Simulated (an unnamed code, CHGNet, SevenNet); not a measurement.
## LaNbO4 (I4₁/a, No. 88, 12 atoms in the cell; start COD 1536266; the formula has other measured phases): equilibrium lattice constant a by level of theory

No measured value is used here.

```csv
level (code),value (Å)
CHGNet 0.3.0,5.452
SevenNet-0,5.445
SevenNet-l3i5,5.446
LDA (unnamed code),5.327
PBEsol (unnamed code),___
```

### Question
Fill in the missing entries.

### Answer

- PBEsol (unnamed code), value (Å): 5.370

All five cells are tetragonal, the high-temperature form of LaNbO4, which is monoclinic at room temperature. Each static cell can therefore be a saddle point above a distorted one. The unnamed code's density-functional and Hartree–Fock values are scalar-relativistic unless marked +SOC, with PAW data made under PBE.

Machine-learned potentials (CHGNet 0.3.0, SevenNet-0, SevenNet-l3i5) are trained on DFT data: a solid inside that data is no test of them.
